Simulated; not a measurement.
# SrB6: element substitutions

The reference is SrB$_{6}$ (space group Pm-3m, No. 221).

```
SrB6
1.0
    4.17262     0.00000     0.00000
    0.00000     4.17262     0.00000
    0.00000     0.00000     4.17262
Sr B
1 6
Cartesian
  0.00000   0.00000   0.00000
  0.84624   2.08631   2.08631
  3.32638   2.08631   2.08631
  2.08631   0.84624   2.08631
  2.08631   3.32638   2.08631
  2.08631   2.08631   0.84624
  2.08631   2.08631   3.32638
```

Each row replaces one element on all its sites; cell and atoms are relaxed.

The values are results of PBEsol (PAW, no spin-orbit coupling), not measurements.

```
change      density  shortest interatomic distance
-------  ----------  -----------------------------
base     3.49 g/cm³                       169.2 pm
Sr → Zr  3.96 g/cm³                       159.0 pm
B → In            …                              …
Sr → Ca           …                              …
```

Question: Complete the table.

Answer: 
- B → In, density: 4.17 g/cm³
- B → In, shortest interatomic distance: 264.7 pm
- Sr → Ca, density: 2.48 g/cm³
- Sr → Ca, shortest interatomic distance: 166.4 pm

Whether these cells are dynamically stable was not tested. As relaxed here, SrIn6 is a hypothetical phase, not in the database extracts checked. For ZrB6 in this form, whether it has been made was not checked. All final runs are without spin polarisation. ZrB6 has a high density of states at the Fermi level and may be magnetic at this level.
